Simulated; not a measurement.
What pressure −2 GPa does to FeS2

Take FeS2 (space group Pa-3, No. 205; a = 5.403 Å; non-magnetic) as the base.

The change: hydrostatic tension (pressure −2 GPa).

Computed with r2SCAN (PAW, no spin-orbit coupling). k-mesh 5×5×5 (Γ-centred); smearing 0.05 eV (Fermi–Dirac).

| quantity | base | changed | shift |
|---|---|---|---|
| volume per atom | 13.14 Å³ | 13.32 Å³ | +0.18 Å³ |
| density | 5.05 g/cm³ | 4.99 g/cm³ | -0.067 g/cm³ |
| lattice parameter a | 5.403 Å | 5.427 Å | +0.024 Å |
| shortest interatomic distance | 2.152 Å | 2.158 Å | +0.006 Å |
| enthalpy H = E + PV relative to the base's energy | – | -0.17 eV/atom | – |
| band gap (an upper bound: an edge found on the path is not a true extremum; both cells) | 0.92 eV | 0.95 eV | +0.024 eV |

Final structure:

```yaml
crystal:
  lattice:
    - [5.42682, 0.00000, 0.00000]
    - [0.00000, 5.42682, 0.00000]
    - [0.00000, 0.00000, 5.42682]
  atoms:
    - { symbol: Fe, position: [0.00000, 0.00000, 0.00000] }
    - { symbol: Fe, position: [0.50000, 0.50000, 0.00000] }
    - { symbol: Fe, position: [0.00000, 0.50000, 0.50000] }
    - { symbol: Fe, position: [0.50000, 0.00000, 0.50000] }
    - { symbol: S, position: [0.38521, 0.38521, 0.38521] }
    - { symbol: S, position: [0.88521, 0.11479, 0.61479] }
    - { symbol: S, position: [0.61479, 0.88521, 0.11479] }
    - { symbol: S, position: [0.11479, 0.61479, 0.88521] }
    - { symbol: S, position: [0.61479, 0.61479, 0.61479] }
    - { symbol: S, position: [0.11479, 0.88521, 0.38521] }
    - { symbol: S, position: [0.38521, 0.11479, 0.88521] }
    - { symbol: S, position: [0.88521, 0.38521, 0.11479] }
```

Load acts through the strain it causes; cell and atoms are relaxed under it. Stability against distortions was not tested. Seeded moments were not kept for the base. The final runs are not spin-polarised.
